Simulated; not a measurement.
**Antifluorite Rb2S**

These are PBE-D3(BJ) (PAW) values and carry that method's errors.

Settings: plane-wave cutoff 520 eV, 8×8×8 k mesh, Fermi–Dirac smearing 0.01 eV, scalar-relativistic PAW data made under PBE.

Cell: relaxed at this level.

```yaml
volume_per_atom: 38.16 Å³/atom
bulk modulus B0: 17.5 GPa
band_gap: 2.07 eV
smallest_direct_gap_on_the_k_points_sampled: 2.47 eV
lattice_constant_a: 7.708 Å
pressure derivative B′ of the bulk modulus: 4.4
```

Spin–orbit coupling is not included.

Computed values are for the static lattice.

It cost about 24 core-seconds (a rough figure) of CPU time.
